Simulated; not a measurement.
Consider the energy change on adding 4 Cl to slab B from Cl2 (gas). Reaction: cell B + 2 Cl2 (gas) → cell A. The sign is products less reactants.

Cell A: a slab of Si (diamond, Fd-3m) cut along (100), 28 atoms, rectangular cell of 3.87 × 7.74 Å (29.9 Å²), symmetry P2/m, 18.7 Å thick under 16 Å of vacuum, in-plane vectors held at the crystal's; planes from bottom to top: Cl2 | Si2 × 12 | Cl2; added, foreign or displaced atoms, above the top plane and below the bottom plane: two times a Si2Cl2 dimer, each Si of which is bound to 2 Si of the next plane at 2.37 Å; against B it holds 4 Cl more, on a cell with two atoms a plane; spin state with PBE: run without spin, k-point mesh 8×4×1.
```yaml
crystal:
  lattice:
    - [3.86787, 0.00000, 0.00000]
    - [0.00000, 7.73573, 0.00000]
    - [0.00000, 0.00000, 34.47880]
  atoms:
    - { symbol: Si, position: [0.00000, 0.09302, 0.71369] }
    - { symbol: Si, position: [0.00000, 0.40667, 0.71393] }
    - { symbol: Si, position: [0.50000, 0.01276, 0.67834] }
    - { symbol: Si, position: [0.50000, 0.48736, 0.67871] }
    - { symbol: Si, position: [0.50000, 0.25094, 0.63520] }
    - { symbol: Si, position: [0.50000, 0.74932, 0.64236] }
    - { symbol: Si, position: [0.00000, 0.25117, 0.59650] }
    - { symbol: Si, position: [0.00000, 0.74888, 0.60174] }
    - { symbol: Si, position: [0.00000, 0.50564, 0.55896] }
    - { symbol: Si, position: [0.00000, 0.99445, 0.56005] }
    - { symbol: Si, position: [0.50000, 0.50378, 0.51904] }
    - { symbol: Si, position: [0.50000, 0.99619, 0.52062] }
    - { symbol: Si, position: [0.50000, 0.75381, 0.47938] }
    - { symbol: Si, position: [0.50000, 0.24622, 0.48096] }
    - { symbol: Si, position: [0.00000, 0.75555, 0.43995] }
    - { symbol: Si, position: [0.00000, 0.24436, 0.44104] }
    - { symbol: Si, position: [0.00000, 0.00112, 0.39826] }
    - { symbol: Si, position: [0.00000, 0.49883, 0.40350] }
    - { symbol: Si, position: [0.50000, 0.00068, 0.35764] }
    - { symbol: Si, position: [0.50000, 0.49906, 0.36480] }
    - { symbol: Si, position: [0.50000, 0.26264, 0.32129] }
    - { symbol: Si, position: [0.50000, 0.73724, 0.32166] }
    - { symbol: Si, position: [0.00000, 0.34333, 0.28607] }
    - { symbol: Si, position: [0.00000, 0.65698, 0.28631] }
    - { symbol: Cl, position: [0.00000, 0.00175, 0.77024] }
    - { symbol: Cl, position: [0.00000, 0.49722, 0.77053] }
    - { symbol: Cl, position: [0.00000, 0.25278, 0.22947] }
    - { symbol: Cl, position: [0.00000, 0.74825, 0.22976] }
```

Cell B: a slab of Si (diamond, Fd-3m) cut along (100), 24 atoms, rectangular cell of 3.87 × 7.74 Å (29.9 Å²), symmetry Pm, 15.2 Å thick under 16 Å of vacuum, in-plane vectors held at the crystal's; planes from bottom to top: Si × 2 | Si2 × 10 | Si × 2; no Si missing, both faces clean and rebuilt into tilted Si dimers; displaced atoms, within the planes: two times Si bound to 3 Si at 2.30–2.34 Å; spin state with PBE: run without spin, k-point mesh 8×4×1.
```
CELL_PARAMETERS angstrom
      3.86787     0.00000     0.00000
      0.00000     7.73573     0.00000
      0.00000     0.00000    31.31232
ATOMIC_POSITIONS crystal
  Si 0.00000 0.06861 0.74268
  Si 0.00000 0.35191 0.72001
  Si 0.50000 0.02241 0.69846
  Si 0.50000 0.49439 0.69706
  Si 0.50000 0.25055 0.64818
  Si 0.50000 0.75990 0.65750
  Si 0.00000 0.26078 0.60556
  Si 0.00000 0.75575 0.61261
  Si 0.00000 0.51545 0.56450
  Si 0.00000 0.00150 0.56644
  Si 0.50000 0.51271 0.52056
  Si 0.50000 0.00277 0.52306
  Si 0.50000 0.76301 0.47697
  Si 0.50000 0.25272 0.47939
  Si 0.00000 0.76567 0.43365
  Si 0.00000 0.25128 0.43540
  Si 0.00000 0.00978 0.38732
  Si 0.00000 0.50692 0.39456
  Si 0.50000 0.01313 0.34237
  Si 0.50000 0.49717 0.35193
  Si 0.50000 0.27322 0.30070
  Si 0.50000 0.74454 0.30396
  Si 0.00000 0.32202 0.25668
  Si 0.00000 0.60380 0.28045
```

Reference: an isolated Cl2 molecule (singlet) in a box of 11 × 11 × 14 Å.

Plane-wave PAW calculations with the program, its default PAW set, cutoff 420 eV, 500 eV for r2SCAN. The structures are at rest with PBE, within the held lattices; other levels are single points on them. HSE06 runs on coarser k-point meshes, mended by the PBE difference between the two meshes. Neutral cells; Fermi-Dirac smearing of at most 0.05 eV in the solids, energies taken to zero width. The lattices are those relaxed with PBE, so at other levels the solids can be strained, which adds to the spread. Larger cells are relaxed from a start prepared with the learned potential CHGNet till forces fall under 0.03 eV/Å, which some starts already meet. A dispersion term (D3(BJ), or D4 for r2SCAN) was computed beside these levels and is taken off wherever the name lacks it. Static lattices, no vibrational contributions. Cells are local rest points, mostly with their start's symmetry. Values are for these cell sizes. Cell A has symmetry P2/m and got no random move, so less symmetric positions, which may lie lower, weren't tried. Cell B has symmetry Pm and got no random move, so less symmetric positions, which may lie lower, weren't tried.

Q: What value does PBE give?

A: -10.04 eV, for cell B + 2 Cl2 (gas) → cell A.

Q: List the value at the remaining levels and say how far they part.

A: 
```
Method  value (eV)  less PBE
------  ----------  --------
r2SCAN      -11.21     -1.17
HSE06       -10.85     -0.81
```

The levels span 1.17 eV, from r2SCAN (-11.21) to PBE (-10.04).
